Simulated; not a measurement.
Consider a (001) superlattice of 6 layers of MgS and 6 of LaN (both in the rock salt type), in-plane lattice that of MgS; the cell holds Mg6S6La6N6.

Methods: PBE (plane waves to 420 eV, PAW); HSE06 (plane waves to 420 eV, PAW). Geometries and values that name no level are of the first. No spin–orbit coupling; PBE gaps are too small against experiment. Its k-point mesh 8×8×1, Fermi–Dirac width 0.01 eV. HSE06 ran on meshes of its own (5×5×1); its edges and gaps are taken over the mesh and over extra points off it, mostly where PBE has its edges.

### Question
Predict its period and gap.

### Answer
| Quantity | Result |
|---|---|
| period | 32.07 Å |
| in-plane lattice vector | 3.698 Å |
| strain of bulk LaN held on this lattice, in plane and along the normal | -1.50 %, then +1.22 % |
| PBE gap of the superlattice over the mesh and listed points off it | 0.08 eV |
| HSE06 gap of the superlattice over the mesh and listed points off it | 0.86 eV |
